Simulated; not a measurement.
**Worked sum: energy of configuration A over configuration B**

Subject: the energy of configuration A over configuration B. The value is E(A) − E(B).

A: a layer of C (graphite, P6₃/mmc), 33 atoms, hexagonal cell of 9.86 Å (84.2 Å²), symmetry P3m1 within 0.02 Å, 1.9 Å thick under 16 Å of vacuum, in-plane vectors held at the crystal's; planes from bottom to top: C32 | Co, its two faces unlike (dipole correction applied); added, foreign or displaced atoms, above the top plane: Co bound to 4 C at 1.87–2.27 Å; spin state with PBE: net moment 1.9 μB a cell.

B: a layer of C (graphite, P6₃/mmc), 33 atoms, hexagonal cell of 9.86 Å (84.2 Å²), symmetry P6mm within 0.02 Å, 1.5 Å thick under 16 Å of vacuum, in-plane vectors held at the crystal's; planes from bottom to top: C32 | Co, its two faces unlike (dipole correction applied); added, foreign or displaced atoms, above the top plane: Co bound to 6 C at 2.09 Å; spin state with PBE: net moment 1.4 μB a cell.

Method: PAW, neutral cells at 0 K with nuclei at rest, on structures from PBE+D3(BJ). The program runs with its default PAW set. Other levels take these structures. The lattices are those relaxed with PBE+D3(BJ), so at other levels the solids can be strained, which adds to the spread. Larger cells are relaxed from a start prepared with the learned potential CHGNet, on a coarser mesh till forces fall under 0.03 eV/Å, which some starts already meet. A dispersion term (D3(BJ), or D4 for r2SCAN) was computed beside these levels and is taken off wherever the name lacks it. Spin states are those reached from the starting moments, not proven ground states. Cell A has symmetry P3m1 within 0.02 Å and got no random move, so less symmetric positions, which may lie lower, weren't tried. Cell B has symmetry P6mm within 0.02 Å and got no random move, so less symmetric positions, which may lie lower, weren't tried. The state moves with the level: A has a net moment of 1.4 μB with PBEsol and 1.9 μB with PBE.

Total energies of the cells in eV, at zero smearing width. They compare only within one column; the weights balance every element.

| cell | atoms | weight | PBE | PBEsol |
|---|---|---|---|---|
| A: C(0001) layer with Co | 33 | +1 | -13151.67980 | -12982.11404 |
| B: C(0001) layer with Co | 33 | −1 | -13152.25703 | -12982.87296 |

PBE: (-13151.67980) − (-13152.25703) = 0.577 eV.

PBEsol: (-12982.11404) − (-12982.87296) = 0.759 eV.

What follows from the PBE value: With equal degeneracies and no entropy terms, the ratio of A to B in equilibrium is exp(−ΔE/k_BT) with ΔE = 0.577 eV: 2.0×10^-10 at 300 K and 1.2×10^-3 at 1000 K.
